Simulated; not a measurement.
The parent structure is PbI2 in the CdI2 type structure (space group P-3m1, No. 164; a = 4.5603 Å, c = 7.0557 Å). Axes: x lies along a and z along c of the hexagonal cell.

The values are results of r2SCAN+rVV10/PAW, scalar-relativistic without spin-orbit coupling, earlier PAW set, not measurements.

Base values:

The pressure is 0.00 GPa.

Now apply this change: compressive biaxial strain of 0.64 % in the plane normal to [001], as in epitaxy on a mismatched substrate; the out-of-plane cell vector and the atoms relax.

### Question
Predict the new out-of-plane strain and pressure.

### Answer
The out-of-plane strain is +0.56 %; the pressure (mean of the normal stresses, compression positive) goes from zero to 0.13 GPa.

No phonon test of stability was made.
